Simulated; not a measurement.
## BP, pressure series

The reference is BP in the zinc blende structure (space group F-43m, No. 216; a = 4.5364 Å).

Cell and atoms are relaxed at each pressure.

The values are results of r2SCAN/PAW, spin-orbit coupling left out, earlier PAW set, not measurements.

| case | smallest direct gap | band gap | volume per atom | electron mass |
|---|---|---|---|---|
| base | 3.60 eV | 1.41 eV | 11.67 Å³ | 1.3 mₑ along k, 0.22 mₑ across (off the special points) |
| pressure −2 GPa | 3.58 eV | 1.43 eV | 11.81 Å³ | 1.3 mₑ along k, 0.22 mₑ across (off the special points) |
| pressure −1 GPa | 3.59 eV | 1.42 eV | 11.74 Å³ | 1.3 mₑ along k, 0.22 mₑ across (off the special points) |
| pressure 1.8 GPa | 3.61 eV | 1.39 eV | 11.55 Å³ | 1.3 mₑ along k, 0.22 mₑ across (off the special points) |
| pressure 4.2 GPa | 3.64 eV | 1.37 eV | 11.39 Å³ | 1.3 mₑ along k, 0.22 mₑ across (off the special points) |
| pressure 9 GPa | 3.68 eV | 1.34 eV | 11.12 Å³ | 1.4 mₑ along k, 0.22 mₑ across (off the special points) |
| pressure 18 GPa | 3.75 eV | 1.27 eV | 10.67 Å³ | 1.5 mₑ along k, 0.22 mₑ across (off the special points) |
| pressure 30 GPa | 3.85 eV | 1.19 eV | 10.17 Å³ | – |
| pressure 45 GPa | 3.98 eV | 1.09 eV | 9.67 Å³ | – |
| pressure 60 GPa | 4.11 eV | 1.00 eV | 9.26 Å³ | – |

Load acts through the strain it causes; cell and atoms are relaxed under it. Effective masses come from finite differences of ±0.01 Å⁻¹ around the lowest sampled k-point, not an interpolated minimum, so the mass along k is rough; a dash means that none is given. Along k means along the line from Γ to the band edge. Whether these cells are dynamically stable was not tested. Competing high-pressure phases were not computed.
